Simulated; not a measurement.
**OH on monolayer 1H MoS2, one in a 3x3 cell, started at the site 'bridge S-S (span 3.2 Å)'**

Host crystal: monolayer 1H MoS2, with a band gap (PBE, scalar-relativistic without spin-orbit coupling).

Computed with PBE (plane waves to 420 eV, PAW).

Slab: 29 atoms; k 2x2x1, smearing 0.01 eV, dipole-corrected; 1 atoms held, the rest relaxed; no symmetry held; spin-polarised, ending with about 1.0 μB a cell; orders that need a larger cell were not tried, no spin-orbit, no U, no dispersion correction. At the end it is bonded to S. In PBE it is, or lies within 0.03 eV of, the lowest of the starts that converged.

```
Quantity                                                                                                                                         Result
--------------------------------------------------------------------------------------  ---------------------------------------------------------------
adsorption energy against H2O(g) − ½ H2(g)                                                                                                      2.48 eV
change of the step from the bottom to the top vacuum level, against the clean slab                                                             -0.10 eV
energy released by relaxation                                                                                                                   3.31 eV
height of the binding atom over the mean of the host atoms within 0.3 Å of the top one                                                          1.761 Å
magnetic moment of the cell                                                                                                                     1.00 μB
nearest host atoms of the binding atom                                                                            S at 1.86 Å, S at 3.12 Å, S at 3.37 Å
largest move of a host atom                                                                                                                      0.03 Å
note                                                                                    in the relaxation the adsorbate left its starting site by 1.3 Å
cost                                                                                                             about 40 core-minutes (a rough figure)
```

A negative adsorption energy means that the adsorbate is more stable on the surface than in its reference. The energy released by relaxation is counted from the starting geometry, so it depends on where the OH was first placed and is not a property of the surface.
